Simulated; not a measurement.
# PbTe under a change: biaxial strain +1.67 %, plane normal [111], relaxed out of plane

Base system: PbTe in the rock salt structure (space group Fm-3m, No. 225; a = 6.534 Å). Axes: x, y, z lie along the cube axes.

One thing is altered: tensile biaxial strain of 1.67 % in the plane normal to [111], as in epitaxy on a mismatched substrate; the out-of-plane cell vector and the atoms relax.

Calculations: unnamed code, r2SCAN, PAW, cutoff 500 eV, no spin-orbit coupling. Settings: 9×9×9 k-points, 0.05 eV Fermi–Dirac smearing.

The space group becomes R-3m (No. 166) (base: Fm-3m (No. 225)) and the shortest interatomic distance rises by 0.0184 Å (3.267 Å → 3.286 Å). The energy increases by 3.7 meV/atom and the pressure (mean of the normal stresses, compression positive) goes from zero to -0.66 GPa. The band gap shrinks by 0.19 eV (1.09 eV → 0.90 eV) and the gap character comes out as indirect, L → T. The electron mass changes from 0.34 mₑ along k, 0.12 mₑ across (at L) to 0.38 mₑ along k, 0.12 mₑ across (at T) and the out-of-plane strain comes out as -1.69 %. The ratio −ε⊥/ε∥ amounts to 1.01.

Spin-orbit coupling, missing from the scalar runs, can matter with Pb and Te. Masses are band curvatures over ±0.01 Å⁻¹ around the edge. Along k means along the line from Γ to the band edge. Stability against distortions was not tested. Labels are those of the standard path for the cell's own space group.
